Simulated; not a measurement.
Take KCl in the rock salt structure (space group Fm-3m, No. 225; a = 6.243 Å) as the base. Axes: x, y, z lie along the cube axes.

Calculations: PBEsol, PAW, 420 eV (no SOC).

It is then changed as follows: uniaxial strain ε_zz = −3.00 %, all other strain components held at zero; the atoms relax in the strained cell.

Problem. Predict the stress tensor and what it implies for the stiffness.

Solution. Stress of the strained cell less that of the base (GPa, compression positive):
```
   0.19    0.00    0.00
   0.00    0.19    0.00
   0.00    0.00    1.62
```

Then −Δσ_ii/ε with ε = -0.0300 gives secant stiffness values (nonlinear terms included at this strain): C33 ≈ 54 GPa.

As a check, the harmonic strain energy −½ V₀ Δσ:ε is 4.6 meV/atom; the computed energy rise is 4.3 meV/atom.

No phonon test of stability was made.
